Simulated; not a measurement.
Take C in the diamond structure (space group Fd-3m, No. 227; a = 3.5538 Å) as the base. Axes: x, y, z lie along the cube axes.

The change: compressive biaxial strain of 1.67 % in the plane normal to [111], as in epitaxy on a mismatched substrate; the out-of-plane cell vector and the atoms relax.

All numbers come from plane-wave PAW DFT at the PBEsol level (unnamed code 420 eV), no spin-orbit coupling.

Q: Give the band edges at the high-symmetry points of the new zone, measured from its valence-band maximum.

A: 
```csv
point,valence edge (eV),conduction edge (eV)
Γ,0.00,5.25
T,-2.78,8.66
H₂,-8.76,10.33
H₀,-8.76,10.33
L,-3.02,8.26
S₀,-5.75,5.40
S₂,-5.75,5.40
F,-6.50,4.40
```

The gap is 4.05 eV, indirect, Γ → F–Γ (25 % along).

No phonon test of stability was made. Labels are those of the standard path for the cell's own space group.
